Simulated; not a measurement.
The parent structure is LuCuSe2 (space group R-3m, No. 166; a = 3.9667 Å, c = 18.3893 Å (hexagonal axes); a hypothetical phase, not in the database extracts checked). Axes: x lies along a and z along c of the hexagonal cell.

Computed with DFT with r2SCAN, PAW potentials and a 500 eV plane-wave cutoff, no spin-orbit coupling.

Before the change:

* **Smallest direct gap**: 1.77 eV

Perturbation: uniaxial stress, 1 GPa compression along x; all other stress components relax to zero.

Task: What does the calculation give for the normal strains after the change?

Result: The normal strains (xx, yy, zz) amount to (−1.67, +1.31, +0.70) %. The cell also shears in the yz plane, by more than any of these.

Task: How does this affect the smallest direct gap?

Result: The smallest direct gap decreases by 0.060 eV to 1.72 eV.

Beyond what the load breaks, stability against distortions was not tested. All final runs are without spin polarisation.
